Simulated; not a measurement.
## GaAs (model structure, within 0.1 Å of P6₂22, No. 180, 6 atoms in the cell)

All values below come from r²SCAN (plane waves, PAW).

Run with plane-wave cutoff 560 eV, 18×18×6 k mesh (along the axes of the cell as run), Fermi–Dirac smearing 0.05 eV, scalar-relativistic PAW data made under PBE.

Cell (relaxed at this level):

```xyz
6
Lattice="4.0234 0.0000 0.0000 -2.0117 3.4843 0.0000 0.0000 0.0000 8.8594" Properties=species:S:1:pos:R:3 pbc="T T T"
Ga     2.0120     0.0000     5.9063
Ga    -1.0060     1.7424     2.9531
Ga     1.0057     1.7419     0.0000
As     2.0118     0.0000     1.4766
As    -1.0059     1.7423     7.3829
As     1.0058     1.7420     4.4297
```

```json
{
  "band_gap": "0.03 eV (between points of the k mesh only, and under three smearing widths, so not firm)",
  "direct gap at Γ": "0.27 eV",
  "bulk modulus B0": "75.9 GPa"
}
```

Note: the bulk modulus is −V dP/dV from two relaxed cells at ±2 % in volume.

The highest filled level lies one mesh step from Γ and the lowest empty one at Γ. The bands change by far more than 0.03 eV over that step, so the gap may be smaller or closed between mesh points. Spin–orbit coupling is not included; it can close the gap too.

Static lattice: no zero-point or thermal effects.

It cost very roughly 40 core-minutes of CPU time.

A model structure was made by putting elements into a prototype or built by hand; it is no filed structure, need not be a known phase, and can be a saddle point held by its symmetry.
